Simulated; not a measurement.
Arrangements of (Ga,Si)(P,Si) (zinc blende start, 16 atoms, Ga 0.500, Si 0.500, P 0.500, Si 0.500; order is counted within each sublattice, so bonds between the two sublattices don't enter; 0 matches the random average in that shell alone, negative favours unlike neighbours; against end members of that type):

A. R3m cell, first-shell order 0.00
B. P222_1 cell, first-shell order -0.33
C. P1 cell, first-shell order -0.17

Level of theory: PBE (plane waves to 420 eV, PAW). No spin–orbit coupling; PBE gaps are too small against experiment.

Mixing enthalpies, lowest first: C (204 meV), B (226 meV), A (408 meV), each per two atoms (one site of each sublattice). A is not random, although its first-shell order is 0: within each sublattice, all its second neighbours are unlike. The order within the sublattices doesn't fix this ranking: the bonds between them matter too, as Ga–Si bonds are short of electrons and Si–P bonds have too many.
